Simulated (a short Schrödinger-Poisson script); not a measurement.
Structure: gated Al0.25Ga0.75N/GaN polarisation-induced gas, at 77 K.

```tsv
layer	material	thickness (nm)	Na (cm⁻³)
1	Al0.25Ga0.75N	15	-
2	GaN	6000	3e14
```

The device is made up for the run: typed textbook-type constants, with dimensions and the other settings drawn at random. Al0.25Ga0.75N: permittivity 9.35, conduction-band edge (eV) 0.336, gap (eV) 3.91, electron mass (mₑ) 0.23, Nv at 300 K (cm⁻³) 4.6e19. GaN: permittivity 9.5, conduction-band edge (eV) 0, gap (eV) 3.43, Nv at 300 K (cm⁻³) 4.6e19.

Channel valleys (confinement mass, in-plane density-of-states mass, number): Γ 0.2, 0.2, 1. At the gate the conduction-band edge of layer 1 lies 1.17 eV − eVg above the Fermi level of the channel; the field vanishes at the back. Sheet of polarisation charge: +1.2e13 e/cm² at 15 nm from the gate. The barrier under the gate holds no holes. Gaps are held at their typed values at every temperature. Mesh 0.08 nm at interfaces.

Solved with a short Schrödinger-Poisson script written for these runs: 1D Poisson equation in equilibrium, electrons quantum, Hartree plus LDA exchange-correlation (BenDaniel-Duke, 40 states a valley, the channel's in-plane mass for all, wave functions free to enter the barrier), parabolic valleys, classical holes, full ionisation, no traps, pinning or gate leakage.

The same stack at other levels of the model or other numerical settings:

| run | sheet density of all electrons at Vg = 0.5 V (cm⁻²) | sheet density of all electrons at Vg = -1.5 V (cm⁻²) | capacitance at Vg = 0.5 V (μF/cm²) | centroid of the channel electrons at Vg = 0.5 V (nm) | rough cost against the base |
|---|---|---|---|---|---|
| base | 9.80e12 | 3.36e12 | 0.527 | 1.69 | about 1 |
| electrons treated as classical, Boltzmann | 1.05e13 | 3.70e12 | 0.547 | 0.31 | 0.01 |
| electrons treated as classical, Fermi-Dirac | 9.65e12 | 3.37e12 | 0.508 | 1.63 | 0.05 |
| mesh six times as coarse | 9.80e12 | 3.36e12 | 0.528 | 1.62 | 0.3 |
| one subband a valley | 9.78e12 | 3.36e12 | 0.525 | 1.47 | 0.2 |

The classical rows ignore confinement, and Boltzmann statistics overrate the density once the band edge passes the Fermi level.
